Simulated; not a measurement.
Surface energy of the (221) surface of fluorite-type CoSi2 in its 1x1 cell (cut with top plane Co, bottom plane 2 Si), outermost plane spacing 0.45 Å in the ideal cut, worked from total energies, which count from the potentials' own zero.

All values below come from PBE (plane waves to 420 eV, PAW).

Model: 36-atom slab, Co12Si24, 10.3 Å thick at the start (thin: gaps and levels are the slab's own), 10x4x1 mesh, Fermi-Dirac 0.1 eV, dipole correction, all atoms relaxed; held to the start's symmetry, so lower structures may exist; no spin (magnetic order not tried), no spin-orbit, no U.

| quantity | value |
|---|---|
| slab, Co12Si24 | -76780.0106 eV |
| bulk cell, CoSi2, on the slab's in-plane mesh | -6399.1733 eV |
| area of one face | 43.094 Å² |

### Question
What surface energy follows, as the mean over the slab's two faces?

### Answer
the slab holds N = 12 bulk cells, so E(slab) − N·E(bulk) = 10.069 eV. Divided by 2A = 86.19 Å² this is 116.8 meV/Å², and with 1 eV/Å² = 16.02 J/m², γ = 1.87 J/m².
